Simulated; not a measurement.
Base system: GaN in the zinc blende structure (space group F-43m, No. 216; a = 4.498 Å).

It is then changed as follows: electron doping at 5.0×10^20 cm⁻³ (0.0114 per cell), with a uniform compensating background at fixed cell and a 300 K Fermi–Dirac width.

Level of theory: plane-wave PAW DFT at the PBEsol level (unnamed code 420 eV), no spin-orbit coupling, earlier PAW set.

Base, band edges from the VBM (valence, conduction): X -2.75, 3.22; W -3.72, 6.13; L -0.98, 4.59; Γ 0.00, 1.70; K -2.21, 4.88; U -2.21, 4.88 eV.

Task: Give the band edges at the high-symmetry points of the new zone, measured from its valence-band maximum.

Result: 
```
point  valence edge (eV)  conduction edge (eV)
-----  -----------------  --------------------
Γ                   0.00                  1.70
X                  -2.75                  3.21
U                  -2.21                  4.87
K                  -2.21                  4.87
L                  -0.99                  4.58
W                  -3.73                  6.12
```

The valence and conduction bands are 1.70 eV apart, directly at Γ. The Fermi level lies 0.90 eV above the conduction edge, so the doped cell is metallic.

Charged cell with a jellium background: band edges are those of the host's band count, energies are not comparable with the neutral cell, and many-body gap narrowing is missing. Whether these cells are dynamically stable was not tested. This is not the structure that GaN has at room temperature and ambient pressure.
